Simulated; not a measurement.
Substrate model: Si(100) 2x1 dimer surface, one row of 4 dimers, 5 layers, bottom layer H-capped and fixed, every top atom capped by H; cell 7.7 x 15.3 Å; two neighbouring H replaced by OH; about 5 Å thick over the host's atoms, 24 atoms held; the lower dihydride is canted and the layers over it are shifted sideways by a few tenths of an Å, alike in all states. These are PBE-D3(BJ) (plane waves to 420 eV, PAW) values and carry that method's errors. k mesh 2 x 1 x 1. The slab states were run without spin polarisation. A thicker slab, a larger cell or a denser mesh can move such energies by a tenth of an eV or more. All energies are electronic energies at 0 K, without vibrations. Each state was relaxed from one prepared geometry.

One H2O a cell is brought to the surface left by an earlier step (the surface fragment of SiF4 exchanges a second ligand with a neighbouring O-H group), after HF has left. Relaxed result near the molecule:

| atom | x (Å) | y (Å) | z (Å) |
|---|---|---|---|
| Si(32) | 9.232 | 8.298 | 7.677 |
| Si(33) | 9.352 | 12.161 | 7.587 |
| Si(34) | 4.183 | 8.297 | 7.676 |
| H(60) | 8.823 | 12.168 | 8.997 |
| H(61) | 4.600 | 12.162 | 9.012 |
| O(62) | 5.302 | 8.191 | 8.948 |
| O(64) | 8.102 | 8.183 | 8.943 |
| Si(a0) | 6.702 | 8.774 | 9.526 |
| F(a2) | 6.724 | 8.498 | 11.093 |
| F(a4) | 6.723 | 10.362 | 9.325 |
| O(c0) | 10.445 | 9.975 | 10.134 |
| H(c1) | 9.879 | 10.766 | 10.092 |
| H(c2) | 9.994 | 9.388 | 10.762 |

Question: What is the adsorption energy against the free H2O and the slab before, and how much of it is dispersion?

Answer: -0.29 eV (negative: bound); the D3 term gives -0.17 eV of it. Its closest contacts to the rest of the cell: H(c1)...H(60) 2.07 Å, H(c2)...O(64) 2.89 Å, H(c1)...Si(33) 2.91 Å.
